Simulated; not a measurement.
Au on monolayer 1H WS2, one in a 3x3 cell, started at the site 'bridge S-S (span 3.2 Å)'

Host crystal: monolayer 1H WS2, with a band gap (PBE, scalar-relativistic without spin-orbit coupling).

Calculation: PBE (plane waves to 420 eV, PAW).

Model: 28-atom slab, 2x2x1 mesh, Fermi-Dirac 0.01 eV, dipole correction, 1 atoms held, the rest relaxed; held to the part of the start's symmetry that mesh and held atoms allow; spin-polarised, ending with about 0.5 μB a cell, a value that depends on the mesh; orders that need a larger cell were not tried, no spin-orbit, no U, no dispersion correction. The slab shows no gap over 0.04 eV on its mesh. At the end it is bonded to 2 S. In PBE this state lies 0.07 eV over the lowest of the starts that converged ('top S').

The adsorption energy against an atom of fcc Au is 2.52 eV and the work function of the top face comes out as 4.94 eV. The change of the step from the bottom to the top vacuum level, against the clean slab is 0.081 eV and the energy released by relaxation comes out as 0.13 eV. The height of the binding atom over the mean of the host atoms within 0.3 Å of the top one comes out as 2.110 Å, the nearest host atoms of the binding atom is S at 2.72 Å, S at 2.72 Å, S at 2.94 Å and the largest move of a host atom comes out as 0.03 Å. The note comes out as in the relaxation the adsorbate left its starting site by 0.7 Å and the cost is roughly 23 core-minutes.

A negative adsorption energy means that the adsorbate is more stable on the surface than in its reference.
